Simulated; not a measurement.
Consider SnTe in the rock salt structure (space group Fm-3m, No. 225).

```xyz
2
Lattice="0.0000 3.2046 3.2046 3.2046 0.0000 3.2046 3.2046 3.2046 0.0000" Properties=species:S:1:pos:R:3 pbc="T T T"
Sn     0.0000     0.0000     0.0000
Te     3.2046     3.2046     3.2046
```

Cartesian axes are those of the cell as printed.

Level of theory: PBE, PAW, 420 eV (spin-orbit coupling left out).

For the base:

The pressure comes out as 0.0 kbar.

One thing is altered: biaxial strain +2.50 %, plane normal [001], relaxed out of plane (Cartesian); in-plane vectors clamped, the third vector and the atoms free.

### Question
Estimate the effect on the pressure, out-of-plane strain and energy relative to the base.

### Answer
The pressure (mean of the normal stresses, compression positive) goes from zero to -16.6 kbar; the out-of-plane strain amounts to -0.15 %; the energy grows by 14 meV/atom.

Whether these cells are dynamically stable was not tested.
